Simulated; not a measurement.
rock-salt NaCl, cell Na32Cl32, at 600 K and a fixed volume of 23.12 Å³/atom (total pressure 1.7 GPa in the classical run, on this k-sampling). Calculation: PBE (plane waves, PAW). k-points: Γ only. The nuclei were sampled twice by Langevin dynamics: as classical particles (1.3 ps), and as quantum particles by path-integral MD with a ring of 3 beads (1.4 ps). The classical run's thermal shifts were scaled from its mean of 598 K to the target. k_BT = 51.7 meV.

Problem. Are classical nuclei good enough here for the energy, the pressure and the atoms' spread?

Solution. The quantum kinetic energy is 1.01 times 3k_BT/2; the total energy differs by +4 ± 3 meV/atom and the pressure by +0.04 ± 0.05 GPa. U_iso of Cl goes from 0.032 Å² to 0.033 Å²; U_iso of Na goes from 0.040 Å² to 0.043 Å² (each value ± about 0.002 Å², so neither change stands clear of the sampling noise). Classical nuclei are good enough here: these short runs resolve no quantum effect on the energy, the pressure or the spread.
